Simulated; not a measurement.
We look at the formation energy of Sc11Ga25N36 (P1) from the elements. Reaction: 11 Sc (hcp) + 25 Ga (Cmce) + 18 N2 (gas) → Sc11Ga25N36 (P1). A negative value means that the right-hand side lies lower. The value is per atom of the solid.

Sc11Ga25N36 (P1), 72 atoms in the cell; this is a structure built by hand that this text hasn't matched to a measured one, k-point mesh 4×4×4 on the run's own vectors.
```xyz
72
Lattice="9.9552 0.0044 0.0025 -4.9647 8.6206 0.0031 -0.0008 0.0032 10.5565" Properties=species:S:1:pos:R:3 pbc="T T T"
Ga    -0.0091     1.9356     0.0408
Sc     1.6423     0.9387     2.6134
N     -0.1049     1.9557     2.0212
N      1.6529     0.9473     4.7234
Ga    -0.0423     1.8986     5.2653
Sc     1.6120     0.9042     7.8959
N     -0.0652     1.8892     7.2193
N      1.6068     0.9163    10.0425
Ga    -1.6201     4.8362    10.5641
Ga    -0.0407     3.8369     2.6388
N     -1.5790     4.8506     1.9780
N     -0.1191     3.7772     4.6284
Ga    -1.6953     4.7975     5.2888
Sc    -0.0312     3.8347     7.8944
N     -1.7240     4.8402     7.2612
N      0.0302     3.8387    10.0139
Ga    -3.2918     7.6018     0.0185
Ga    -1.6339     6.6948     2.6395
N     -3.3123     7.5441     2.0015
N     -1.6589     6.6944     4.6186
Ga    -3.3045     7.6281     5.2785
Ga    -1.6910     6.6826     7.9085
N     -3.3002     7.5648     7.2411
N     -1.6412     6.7124     9.9113
Sc     3.3434     1.9342    10.5716
Ga     5.0030     0.9446     2.6997
N      3.3999     1.9510     2.1014
N      4.9933     0.9593     4.7138
Ga     3.3307     1.9096     5.2668
Sc     4.9857     0.9297     7.8102
N      3.2905     1.9268     7.2644
N      4.9860     0.8596     9.8895
Ga     1.6492     4.8005     0.0981
Ga     3.3630     3.8471     2.6628
N      1.6634     4.7937     2.1351
N      3.4390     3.7946     4.6566
Sc     1.6514     4.7936     5.1169
Sc     3.3410     3.8878     7.8687
N      1.6421     4.7946     7.1785
N      3.3173     3.9466     9.9743
Ga    -0.0147     7.6281     0.0310
Ga     1.6688     6.7613     2.6603
N     -0.0048     7.6757     2.0355
N      1.6713     6.8370     4.6465
Ga    -0.0270     7.6580     5.2526
Sc     1.6405     6.7034     7.8774
N     -0.0984     7.5822     7.2071
N      1.5895     6.6571     9.9914
Sc     6.6675     1.9092    10.5046
Ga     8.2671     0.9491     2.6841
N      6.6306     1.8311     2.0490
N      8.2871     0.9597     4.6628
Ga     6.6697     1.9445     5.3042
Ga     8.3286     0.9733     7.8883
N      6.7271     1.9902     7.3006
N      8.3961     0.9930     9.8606
Ga     4.9911     4.8481    10.5594
Sc     6.6432     3.8477     2.6105
N      4.9081     4.8554     1.9882
N      6.6444     3.8376     4.6919
Ga     5.0327     4.8026     5.2902
Ga     6.6607     3.8961     7.9224
N      5.0720     4.8434     7.2534
N      6.6575     3.9366     9.9410
Sc     3.3598     7.6496    10.5415
Ga     4.9675     6.6995     2.6699
N      3.3412     7.6786     2.0814
N      4.9865     6.7079     4.6532
Ga     3.3525     7.6979     5.2859
Ga     5.0419     6.6976     7.8953
N      3.4093     7.6979     7.2868
N      5.0798     6.6806     9.8758
```

Sc (hcp, P6₃/mmc), 2 atoms in the cell, k-point mesh 24×24×12 on the run's own vectors. Conventional cell: a = 3.3177 Å, b = 3.3177 Å, c = 5.1849 Å, α = 90.00°, β = 90.00°, γ = 120.00°.

Ga (Cmce), 4 atoms in the cell, k-point mesh 16×16×14 on the run's own vectors. Conventional cell: a = 4.5914 Å, b = 7.7352 Å, c = 4.5770 Å, α = β = γ = 90.00°.

An isolated N2 molecule (singlet) in a box of 11 × 11 × 13 Å.

Computed with an electronic-structure code (plane waves, PAW), the program's default PAW set, cutoff 420 eV. The structures are at rest with PBE. Neutral cells; Fermi-Dirac smearing of at most 0.10 eV in the solids, energies taken to zero width. Larger cells are relaxed from a start prepared with the learned potential CHGNet, on a coarser mesh till forces fall under 0.03 eV/Å, which some starts already meet. A dispersion term (D3(BJ), or D4 for r2SCAN) was computed beside these levels and is taken off wherever the name lacks it. No zero-point or thermal terms. Cells are local rest points, mostly with their start's symmetry.

### Question
Estimate the value that PBE returns for this input.

### Answer
-0.77 eV/atom, for 11 Sc (hcp) + 25 Ga (Cmce) + 18 N2 (gas) → Sc11Ga25N36 (P1).

The program is an electronic-structure code.
